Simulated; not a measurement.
Fermi-surface figures of metals: Au (Fm-3m) under several functionals (unnamed code without spin-orbit coupling). The PBE cell:

Space group Fm-3m (No. 225); a = 4.1592 Å, b = 4.1592 Å, c = 4.1592 Å, α = 90.00°, β = 90.00°, γ = 90.00°

```csv
atom,site,symmetry,x,y,z
Au,4a,m-3m,0.0000,0.0000,0.0000
```
(The calculation used a cell of 1 atom; values per cell refer to that cell.)

```json
[
 {"Functional": "PBE", "cell relaxed with": "PBE", "volume (Å³/atom)": "17.99", "density of states at the Fermi level per atom": "0.29 states/eV", "Drude plasma energy": "8.7 eV", "root-mean-square Fermi velocity": "13.4 ×10⁵ m/s", "resistivity times mean free path": "8.7 ×10⁻¹⁶ Ω·m²"},
 {"Functional": "PBEsol", "cell relaxed with": "PBEsol", "volume (Å³/atom)": "17.01", "density of states at the Fermi level per atom": "0.28 states/eV", "Drude plasma energy": "8.9 eV", "root-mean-square Fermi velocity": "13.5 ×10⁵ m/s", "resistivity times mean free path": "8.4 ×10⁻¹⁶ Ω·m²"}
]
```

For the density of states at the Fermi level per atom, PBE gives 0.29 states/eV and PBEsol 0.28 states/eV: PBE lies 3 % above, each in its own relaxed cell.

Metals at this level; values at 300 K, both spins, means over directions. As a rough test of the mesh, the Fermi surface's area from every second k point is 35.33 Å⁻² against 35.28 Å⁻² from all points with PBE, and 36.62 Å⁻² against 36.56 Å⁻² with PBEsol. The product of resistivity and mean free path takes one path for all states. Spin-orbit coupling is left out.
